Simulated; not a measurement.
# CuI under load (space group P6_3mc): band-edge transport data

Consider the following.

```
CELL_PARAMETERS angstrom
      3.97701     0.00000     0.00000
     -1.98850     3.44419     0.00000
      0.00000     0.00000     6.63476
ATOMIC_POSITIONS crystal
  Cu 0.66667 0.33333 0.87174
  Cu 0.33333 0.66667 0.37174
  I  0.66667 0.33333 0.50326
  I  0.33333 0.66667 0.00326
```

These are PBEsol with spin-orbit coupling, rigid bands (plane waves, PAW) values and carry that method's errors. Condition of this run: hydrostatic pressure 10 GPa (the target of the relaxation). How the cell was made: cell and atoms relaxed with PBEsol, then loaded as said. The wurtzite structure is kept throughout, so the cell is hypothetical at this pressure, where real CuI has left its tetrahedral phases.

* **band gap**: 1.45 eV
* **electron conductivity mass (300 K, dilute)**: 0.176 (x), 0.176 (y), 0.134 (z) mₑ
* **hole conductivity mass (300 K, dilute)**: 0.43 (x), 0.43 (y), 1.03 (z) mₑ
* **effective density of states N_c (300 K)**: 1.6e18 cm⁻³
* **effective density of states N_v (300 K)**: 9.3e18 cm⁻³
* **density-of-states mass, electrons**: 0.160 mₑ
* **density-of-states mass, holes**: 0.52 mₑ
* **Seebeck coefficient, n-type 1e19 cm⁻³, 300 K**: -95 μV/K
* **best n-type power factor at 300 K for τ = 10 fs (best axis; densities from 1e16 to 1e21 cm⁻³ tried, whether or not they can be reached)**: 21 μW/(cm·K²) at 3e20 cm⁻³
* **Seebeck coefficient, p-type 1e19 cm⁻³, 300 K**: 231 μV/K
* **best p-type power factor at 300 K for τ = 10 fs (best axis; densities from 1e16 to 1e21 cm⁻³ tried, whether or not they can be reached)**: 5.5 μW/(cm·K²) at 1e20 cm⁻³

Rigid bands; masses and Seebeck coefficients take one relaxation time τ for all states and one kind of carrier; polarons and phonon drag are left out.
